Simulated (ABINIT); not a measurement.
**Worked example: self-consistent single point of Ba₃Bi₂ (Pm-3m, 5 atoms in the cell) in ABINIT**

Method: LDA (PW92), norm-conserving pseudopotentials (PseudoDojo nc-sr-04 LDA standard) (plane waves; ABINIT).

This input was run:

```
# Ba3Bi2, PseudoDojo nc-sr-04 LDA standard
pp_dirpath "./"
pseudos "Ba.upf, Bi.upf"
acell 3*1.0
rprim
        12.2129106599    0.0000000000    0.0000000000
         0.0000000000   12.2129106599    0.0000000000
         0.0000000000    0.0000000000   12.2129106599
natom 5
ntypat 2
znucl 56 83
typat 1 1 1 2 2
xred
         0.0000000000    0.5000000000    0.5000000000
         0.5000000000    0.0000000000    0.5000000000
         0.5000000000    0.5000000000    0.0000000000
         0.0000000000    0.0000000000    0.0000000000
         0.5000000000    0.5000000000    0.5000000000
ecut 35
occopt 3
tsmear 0.00183747
nband 39
kptopt 1
ngkpt 5 5 5
nshiftk 1
shiftk 0 0 0
nstep 60
tolvrs 1.0e-12
prtwf 0
prtden 0
enunit 1
```

Log, with long lists cut:

```
 Symmetries : space group Pm -3 m (#221); Bravais cP (primitive cubic)

 -outvars: echo values of preprocessed input variables --------
            acell      1.0000000000E+00  1.0000000000E+00  1.0000000000E+00 Bohr
             ecut      3.50000000E+01 Hartree
           enunit           1
              ixc       -1012
         kptrlatt        5    0    0      0    5    0      0    0    5
          kptrlen      6.10645533E+01
            natom           5
            nband          39
            ngfft          72      72      72
             nkpt          10
            nstep          60
             nsym          48
           ntypat           2
           occopt           3
            rprim      1.2212910660E+01  0.0000000000E+00  0.0000000000E+00
                       0.0000000000E+00  1.2212910660E+01  0.0000000000E+00
                       0.0000000000E+00  0.0000000000E+00  1.2212910660E+01
          spgroup         221
           tolvrs      1.00000000E-12
           tsmear      1.83747000E-03 Hartree
            typat      1  1  1  2  2
             xred      0.0000000000E+00  5.0000000000E-01  5.0000000000E-01
                       5.0000000000E-01  0.0000000000E+00  5.0000000000E-01
                       5.0000000000E-01  5.0000000000E-01  0.0000000000E+00
                       0.0000000000E+00  0.0000000000E+00  0.0000000000E+00
                       5.0000000000E-01  5.0000000000E-01  5.0000000000E-01
            znucl       56.00000   83.00000

== DATASET  1 ==================================================================

 Real(R)+Recip(G) space primitive vectors, cartesian coordinates (Bohr,Bohr^-1):
 R(1)= 12.2129107  0.0000000  0.0000000  G(1)=  0.0818806  0.0000000  0.0000000
 R(2)=  0.0000000 12.2129107  0.0000000  G(2)=  0.0000000  0.0818806  0.0000000
 R(3)=  0.0000000  0.0000000 12.2129107  G(3)=  0.0000000  0.0000000  0.0818806
 Unit cell volume ucvol=  1.8216190E+03 bohr^3
 Angles (23,13,12)=  9.00000000E+01  9.00000000E+01  9.00000000E+01 degrees

 getcut: wavevector=  0.0000  0.0000  0.0000  ngfft=  72  72  72
         ecut(hartree)=     35.000   => boxcut(ratio)=   2.21368

12 -1012 3 -1 1916                            pspcod,pspxc,lmax,lloc,mmax
     nproj     2     2     2     2

12 -1012 3 -1 1456                            pspcod,pspxc,lmax,lloc,mmax
     nproj     2     2     2     2

   9.11372449E+03                                ecore*ucvol(ha*bohr**3)

_setup2: Arith. and geom. avg. npw (full set) are   18014.232   18014.216

--- !BeginCycle
solver: {iscf: 7, nstep: 60, nline: 4, wfoptalg: 0, }
tolerances: {tolvrs: 1.00E-12, }
...

     iter   Etot(hartree)      deltaE(h)  residm     vres2
 ETOT  1  -247.07606145873    -2.471E+02 4.380E-01 5.279E+02
 ETOT  2  -247.66676010174    -5.907E-01 7.186E-03 1.368E+02
 ETOT  3  -247.67331787604    -6.558E-03 1.617E-03 3.224E+01
 ETOT  4  -247.67499615606    -1.678E-03 1.964E-03 3.345E+00
 ETOT  5  -247.67510752725    -1.114E-04 1.200E-03 7.578E-01
 ETOT  6  -247.67515633483    -4.881E-05 7.221E-04 6.561E-02
   [... 14 lines left out ...]
 ETOT 21  -247.67516540850    -2.814E-12 1.654E-05 2.912E-09
 ETOT 22  -247.67516540845     4.189E-11 8.262E-06 1.240E-09
 ETOT 23  -247.67516540848    -2.379E-11 1.313E-05 5.034E-10
 ETOT 24  -247.67516540848    -5.969E-13 7.317E-06 7.744E-11
 ETOT 25  -247.67516540848    -1.393E-12 9.906E-06 5.967E-14

 At SCF step   25       vres2   =  5.97E-14 < tolvrs=  1.00E-12 =>converged.

 Cartesian components of stress tensor (hartree/bohr^3)
  sigma(1 1)=  2.34518472E-05  sigma(3 2)=  0.00000000E+00
  sigma(2 2)=  2.34518472E-05  sigma(3 1)=  0.00000000E+00
  sigma(3 3)=  2.34518472E-05  sigma(2 1)=  0.00000000E+00

 ----iterations are completed or convergence reached----

 reduced coordinates (array xred) for    5 atoms
       0.000000000000      0.500000000000      0.500000000000
       0.500000000000      0.000000000000      0.500000000000
       0.500000000000      0.500000000000      0.000000000000
       0.000000000000      0.000000000000      0.000000000000
       0.500000000000      0.500000000000      0.500000000000
 cartesian forces (eV/Angstrom) at end:
    1     -0.00000000000000    -0.00000000000000    -0.00000000000000
    2     -0.00000000000000    -0.00000000000000    -0.00000000000000
    3     -0.00000000000000    -0.00000000000000    -0.00000000000000
    4     -0.00000000000000    -0.00000000000000    -0.00000000000000
    5     -0.00000000000000    -0.00000000000000    -0.00000000000000
 frms,max,avg= 0.0000000E+00 0.0000000E+00   0.000E+00  0.000E+00  0.000E+00 e/A
 length scales=  1.000000000000  1.000000000000  1.000000000000 bohr
              =  0.529177208590  0.529177208590  0.529177208590 angstroms
 Fermi (or HOMO) energy (eV) =   3.71062   Average Vxc (eV)=  -8.09169
 Eigenvalues (   eV  ) for nkpt=  10  k points:
 kpt#   1, nband= 39, wtk=  0.00800, kpt=  0.0000  0.0000  0.0000 (reduced coord)
 -25.03186  -25.00007  -25.00007  -18.24462  -18.24462  -18.19105  -18.19105  -18.19105
 -17.95419  -17.95419  -17.95419  -17.95354  -17.95354  -10.35811  -10.35811  -10.35811
 -10.11703  -10.11703  -10.11703  -10.05476  -10.05476  -10.05476   -6.97185   -5.81916
   2.94423    2.94423    2.94423    3.23045    3.67946    3.67946    3.67946    4.08017
   4.08017    4.10812    4.10812    4.10812    6.44058    6.44058    6.44058
 prteigrs : prtvol=0 or 1, do not print more k-points.

--- !EnergyTerms
comment             : Components of total free energy in Hartree
kinetic             :  9.73530268263788E+01
hartree             :  6.47157319341561E+01
xc                  : -6.19148713541720E+01
Ewald energy        : -1.41201625228041E+02
psp_core            :  5.00309045946851E+00
local_psp           : -1.93320735654586E+02
non_local_psp       : -1.83097146221058E+01
internal            : -2.47675097638901E+02
'-kT*entropy'       : -6.77695787928850E-05
total_energy        : -2.47675165408480E+02
total_energy_eV     : -6.73958399851914E+03
band_energy         : -2.53922269488784E+01
...

-Cartesian components of stress tensor (GPa)         [Pressure= -6.8998E-01 GPa]
- sigma(1 1)=  6.89977049E-01  sigma(3 2)=  0.00000000E+00
- sigma(2 2)=  6.89977049E-01  sigma(3 1)=  0.00000000E+00
- sigma(3 3)=  6.89977049E-01  sigma(2 1)=  0.00000000E+00

 Calculation completed.
```

The run converged in 25 iterations.

The starting cell comes from a database of computed structures (which also holds hypothetical and non-ambient phases and stackings), without a prior relaxation at this level. Its lattice was rescaled by a random factor within 2.5 % of one.

Cost on one core of a shared machine: roughly 9 min.
